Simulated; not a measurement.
Take KCl in the rock salt structure (space group Fm-3m, No. 225; a = 6.243 Å) as the base. Axes: x, y, z lie along the cube axes.

The values are results of an electronic-structure code, PBEsol, PAW, cutoff 420 eV, no SOC, not measurements.

Strains are applied to the cell and any free atomic positions relax; under biaxial strain the out-of-plane vector relaxes too.

One change was made to it. Results:

```csv
quantity,base,after
energy relative to the base (free energy F),0 meV/atom,+1.5 meV/atom
"valley order (the lowest conduction-band minima on the path, energy above the VBM, named in the base's zone)",Γ 5.10 eV; X along ⟨100⟩ 6.37 eV,Γ 5.13 eV; X along [010] 6.32 eV
shortest interatomic distance,3.121 Å,3.105 Å
```

Task: What was done to the base?
(A) biaxial strain +1.67 %, plane normal [111], relaxed out of plane
(B) biaxial strain −0.83 %, plane normal [111], relaxed out of plane
(C) biaxial strain −1.67 %, plane normal [111], relaxed out of plane

Result: C, biaxial strain −1.67 %, plane normal [111], relaxed out of plane. For comparison, the valley order in the other runs: biaxial strain +1.67 %, plane normal [111], relaxed out of plane gives Γ 5.01 eV; X along [001] 6.34 eV; biaxial strain −0.83 %, plane normal [111], relaxed out of plane gives Γ 5.12 eV; X along [010] 6.35 eV.

The levels and masses belong to the bands next to the band gap. No phonon test of stability was made.
